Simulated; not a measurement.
Base system: B in the diamond structure (space group Fd-3m, No. 227; a = 4.052 Å; a hypothetical phase, not in the database extracts checked).

(Cell as relaxed with PBE.)

Levels (PAW): PBE (420 eV, spin-orbit coupling left out); PBEsol (420 eV, without spin-orbit coupling).

Each level relaxes its own structure.

```tsv
base	PBE	PBEsol
volume per atom	8.32 Å³	8.20 Å³
lattice parameter a	4.052 Å	4.032 Å
band gap	zero	zero
```

One thing is altered: hydrostatic tension (pressure −1 GPa).

| quantity | PBE | PBEsol |
|---|---|---|
| volume per atom | 8.36 Å³ | ? |
| band gap | zero | ? |

### Question
Predict the PBEsol column.

### Answer

- volume per atom, PBEsol: 8.24 Å³
- band gap, PBEsol: zero

PBE's volume per atom lies 0.12 Å³ above PBEsol's (1.5 %); the two agree on the band gap. Neither level is exact; PBEsol is the comparison here, not a measurement.

Load acts through the strain it causes; cell and atoms are relaxed under it. Stability against distortions was not tested.
